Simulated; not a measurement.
Ca: energy against strain

Ca (fcc, Fm-3m, 42.198 Å³/atom and stress up to 0.01 GPa in the relaxed cell) under an equal strain ε in the (111) plane with the normal axis free, as in a coherent film. PBE in a plane-wave DFT program (PAW, default set), 420 eV, 21×21×21 Γ-centred mesh, Fermi-Dirac smearing 0.10 eV.

Here s stands for strain and y for E less E0.

```
strain (%)  E less E0 (meV/atom)
----------  --------------------
-1.25                       1.69
-0.83                       0.72
-0.42                       0.17
0.00                        0.00
0.42                        0.22
0.83                        0.79
1.25                        1.74
2.50                           ?
```

Problem. Fit y against s with a parabola, and predict the withheld value at s = 2.50.

Solution. Least squares gives y = 0.000 + 0.0292·s + 1.0970·s². Residuals (row less fit): 0.012, -0.011, -0.011, 0.000, 0.014, 0.010, -0.011; standard error 0.014 (degrees of freedom: 4). The quadratic coefficient over the volume, 1.0970 meV × 10⁴ × 0.1602 / 42.198 Å³, is the biaxial elastic modulus of this plane = about 42 GPa. At the withheld row, y = 0.000 + 0.0292 × 2.50 + 1.0970 × 2.50² = 6.929 meV/atom. The calculation gives 6.58 meV/atom, 0.349 meV/atom below the prediction (5.3 % of the calculated value). The row lies outside the fitted rows, so this is an extrapolation. From the scatter of the fitted rows alone, a prediction at this place has a standard error of 0.055 meV/atom, so the miss is 6.3 times that.

A polynomial of degree 3 through the 12 other runs of the series gives 6.57 there, so most of the miss is curvature that the fit leaves out. In a metal these values are sensitive to mesh and smearing; energies are taken to zero smearing, stresses follow the free energy. Rows are the converged runs of the series near zero and its far end; series whose fitted rows scatter by over a few per cent of the range, as at a crossing or softening among them, aren't shown in this form, nor equations of state whose B0' disagrees with the runs' pressures. Most that stay on the fit to the last digits aren't either.
